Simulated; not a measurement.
Response to strain in BAs

Start from BAs in the zinc blende structure (space group F-43m, No. 216).

```
CELL_PARAMETERS angstrom
      0.00000     2.38393     2.38393
      2.38393     0.00000     2.38393
      2.38393     2.38393     0.00000
ATOMIC_POSITIONS crystal
  As 0.75000 0.75000 0.75000
  B  0.00000 0.00000 0.00000
```

Cartesian axes are those of the cell as printed.

Strains are applied to the cell and any free atomic positions relax.

Levels (PAW): PBEsol (420 eV, no spin-orbit coupling); r2SCAN (500 eV, without spin-orbit coupling); HSE06 (420 eV, scalar-relativistic without spin-orbit coupling).

Band gaps by level, all at the geometries relaxed with PBEsol:

```json
[
 {"case": "base", "PBEsol": "1.08 eV", "r2SCAN": "1.37 eV", "HSE06": "1.82 eV"},
 {"case": "uniaxial strain ε_xx = −3.52 %", "PBEsol": "0.50 eV", "r2SCAN": "0.75 eV", "HSE06": "1.21 eV"},
 {"case": "uniaxial strain ε_xx = +4.37 %", "PBEsol": "0.81 eV", "r2SCAN": "1.08 eV", "HSE06": "1.53 eV"},
 {"case": "uniaxial strain ε_yy = +2.08 %", "PBEsol": "0.95 eV", "r2SCAN": "1.23 eV", "HSE06": "1.68 eV"},
 {"case": "uniaxial strain ε_zz = −2.72 %", "PBEsol": "0.64 eV", "r2SCAN": "0.89 eV", "HSE06": "1.35 eV"},
 {"case": "uniaxial strain ε_zz = +4.86 %", "PBEsol": "0.78 eV", "r2SCAN": "1.05 eV", "HSE06": "1.50 eV"}
]
```

Single points use the geometry relaxed with PBEsol. HSE06 was sampled on its mesh, a few special points and the semilocal edge points, so its gap is an upper bound. No phonon test of stability was made.
